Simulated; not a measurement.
Start of a relaxation of germanene on germanene on germanene on germanene on germanene (facing atoms over hollows or bridges; germanene a predicted or substrate-bound sheet, here free):

```yaml
crystal:
  lattice:
    - [4.02076, 0.00000, 0.00000]
    - [-2.01038, 3.48208, 0.00000]
    - [0.00000, 0.00000, 34.80000]
  atoms:
    - { symbol: Ge, position: [0.33333, 0.66667, 0.25862] }
    - { symbol: Ge, position: [0.66667, 0.33333, 0.27816] }
    - { symbol: Ge, position: [0.00000, 0.00000, 0.37443] }
    - { symbol: Ge, position: [0.33333, 0.66667, 0.39397] }
    - { symbol: Ge, position: [0.66667, 0.33333, 0.49023] }
    - { symbol: Ge, position: [0.00000, 0.00000, 0.50977] }
    - { symbol: Ge, position: [0.33333, 0.66667, 0.60603] }
    - { symbol: Ge, position: [0.66667, 0.33333, 0.62557] }
    - { symbol: Ge, position: [0.00000, 0.00000, 0.72184] }
    - { symbol: Ge, position: [0.33333, 0.66667, 0.74138] }
```

All values below come from PBE+D3(BJ) (plane waves to 420 eV, PAW). Spin–orbit coupling is left out. Its k-point mesh 12×12×1, Fermi–Dirac width 0.05 eV. A dipole correction is on.

Held fixed: the whole cell; free forces relaxed under 0.012 eV/Å.

**Question.** What does it relax into, and how much energy is released?

**Answer.** The energy falls by 1.356 eV, and the end has space group P-3m1, which the start had and the run cannot lower; the largest move of an atom within the cell is 2.037 Å (Ge2).

```yaml
crystal:
  lattice:
    - [4.02076, 0.00000, 0.00000]
    - [-2.01038, 3.48208, 0.00000]
    - [0.00000, 0.00000, 34.80000]
  atoms:
    - { symbol: Ge, position: [0.33333, 0.66667, 0.31201] }
    - { symbol: Ge, position: [0.66667, 0.33333, 0.33670] }
    - { symbol: Ge, position: [0.00000, 0.00000, 0.39561] }
    - { symbol: Ge, position: [0.33333, 0.66667, 0.43800] }
    - { symbol: Ge, position: [0.66667, 0.33333, 0.47521] }
    - { symbol: Ge, position: [0.00000, 0.00000, 0.52478] }
    - { symbol: Ge, position: [0.33333, 0.66667, 0.56199] }
    - { symbol: Ge, position: [0.66667, 0.33333, 0.60438] }
    - { symbol: Ge, position: [0.00000, 0.00000, 0.66332] }
    - { symbol: Ge, position: [0.33333, 0.66667, 0.68800] }
```
